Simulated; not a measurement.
A structure of Ti(C,O) alloy cell Ti4CO3 (rock salt start) off equilibrium:

```
CELL_PARAMETERS angstrom
      0.00016     4.30023     4.29883
      4.30023     0.00016     4.29883
      4.30040     4.30040     0.00000
ATOMIC_POSITIONS crystal
  Ti 0.00000 0.00000 0.98322
  Ti 0.00000 0.00000 0.51678
  Ti 0.00955 0.50956 0.99045
  Ti 0.99045 0.49044 0.50955
  Ti 0.50956 0.00955 0.99045
  Ti 0.49044 0.99045 0.50955
  Ti 0.50000 0.50000 0.98322
  Ti 0.50000 0.50000 0.51677
  O  0.25000 0.25000 0.25000
  O  0.25000 0.25000 0.75000
  O  0.25000 0.75000 0.25000
  C  0.25000 0.75000 0.75000
  O  0.75000 0.25000 0.25000
  C  0.75000 0.25000 0.75000
  O  0.75000 0.75000 0.25000
  O  0.75000 0.75000 0.75000
```

These are PBE (plane waves to 420 eV, PAW) values and carry that method's errors. Spin–orbit coupling is left out; the runs are not spin-polarised. Its k-point mesh 5×5×5, Fermi–Dirac width 0.05 eV.

Task: What forces act on the atoms (eV/Å, in the order given), and what is the pressure?

Result: 
| atom | Fx | Fy | Fz |
|---|---|---|---|
| Ti1 | -0.325 | -0.325 | 0.000 |
| Ti2 | 0.325 | 0.325 | 0.000 |
| Ti3 | 0.000 | 0.000 | 0.642 |
| Ti4 | 0.000 | 0.000 | -0.642 |
| Ti5 | 0.000 | 0.000 | 0.642 |
| Ti6 | 0.000 | 0.000 | -0.642 |
| Ti7 | -0.325 | -0.325 | 0.000 |
| Ti8 | 0.325 | 0.325 | 0.000 |
| O9 | 0.000 | 0.000 | 0.000 |
| O10 | 0.000 | 0.000 | 0.000 |
| O11 | 0.000 | 0.000 | 0.000 |
| C12 | 0.000 | 0.000 | 0.000 |
| O13 | 0.000 | 0.000 | 0.000 |
| C14 | 0.000 | 0.000 | 0.000 |
| O15 | 0.000 | 0.000 | 0.000 |
| O16 | 0.000 | 0.000 | 0.000 |

Pressure: 0.70 GPa.
